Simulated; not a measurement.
zinc blende GaAs, (001) cell, strained to ZnSe (held in plane at the lattice of ZnSe): strain -0.22 and -0.22 % in plane, +0.12 % along the normal after relaxing.

```
CELL_PARAMETERS angstrom
      4.05397     0.00000     0.00000
      0.00000     4.05397     0.00000
      0.00000     0.00000     5.75279
ATOMIC_POSITIONS crystal
  Ga 0.00000 0.00000 0.00000
  As 0.50000 0.00000 0.25000
  Ga 0.50000 0.50000 0.50000
  As 0.00000 0.50000 0.75000
```

Methods: PBE (plane waves to 420 eV, PAW); HSE06 (plane waves to 420 eV, PAW). Geometries and values that name no level are of the first. Spin–orbit coupling is left out; PBE gaps are too small against experiment. Its k-point mesh 8×8×6, Fermi–Dirac width 0.01 eV. HSE06 ran on meshes of its own (5×5×4); its edges and gaps are taken over the mesh and over extra points off it, mostly where PBE has its edges.

All levels ran on one geometry.

```tsv
level	mesh	gap (eV)	valence edge over the mean potential (eV)	conduction edge (eV)
PBE	8×8×6	0.18	1.61	1.79
HSE06	5×5×4	1.03	1.21	2.24
```
